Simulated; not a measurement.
For Au₂Pb (Fd-3m, No. 227, 6 atoms in the cell; start mp-19871), LDA (PAW) gives:

* **equilibrium lattice constant a**: 7.881 Å
* **bulk modulus**: 117 GPa
* **cohesive energy**: 4.19 eV/atom

### Question
What does r²SCAN (PAW) give for the same quantities?

### Answer

- lattice constant a: 8.045 Å (rises by 2.1 %)
- bulk modulus: 96.9 GPa (falls by 17 %)
- cohesive energy: 3.28 eV/atom (shrinks by 0.91 eV/atom)

Changes are worked out from the printed values.

Unless a cell is named, each level is at its own relaxed cell (LDA 20.39, r²SCAN 21.70 Å³/atom).

Levels without +SOC leave out spin–orbit coupling, which shifts energies and cells of such heavy elements.

Caveats: the bulk modulus is −V dP/dV from two relaxed cells at ±2 % in volume (LDA, r²SCAN); the relaxation could not lower the start's symmetry, so the cell can be a saddle point above a distorted one (LDA, r²SCAN). The program's density-functional and Hartree–Fock values are scalar-relativistic unless marked +SOC, with PAW data made under PBE.

A start named mp-… is a Materials Project structure, which need not be a measured phase.
